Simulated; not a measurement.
Base system: Rh in the fcc (Cu type) structure (space group Fm-3m, No. 225; a = 3.832 Å; relaxed with 0.1 eV smearing). Axes: x, y, z lie along the cube axes.

Level of theory: PBE/PAW, spin-orbit coupling left out.

Strains are applied to the cell and any free atomic positions relax; under biaxial strain the out-of-plane vector relaxes too.

One change was made to it. Results:

```json
[
 {"quantity": "volume per atom", "base": "14.07 Å³", "after": "13.81 Å³"},
 {"quantity": "energy relative to the base (free energy F)", "base": "0 meV/atom", "after": "+8.1 meV/atom"}
]
```

### Question
Which of these changes matches the shifts?
A) biaxial strain −0.42 %, plane normal [111], relaxed out of plane
B) biaxial strain −1.25 %, plane normal [111], relaxed out of plane
C) biaxial strain +0.42 %, plane normal [111], relaxed out of plane
D) biaxial strain −2.50 %, plane normal [111], relaxed out of plane

### Answer
B, biaxial strain −1.25 %, plane normal [111], relaxed out of plane. For comparison, the energy relative to the base in the other runs: biaxial strain +0.42 %, plane normal [111], relaxed out of plane gives +0.9 meV/atom; biaxial strain −2.50 %, plane normal [111], relaxed out of plane gives +34 meV/atom; biaxial strain −0.42 %, plane normal [111], relaxed out of plane gives +0.9 meV/atom.

No phonon test of stability was made. The final runs are not spin-polarised.
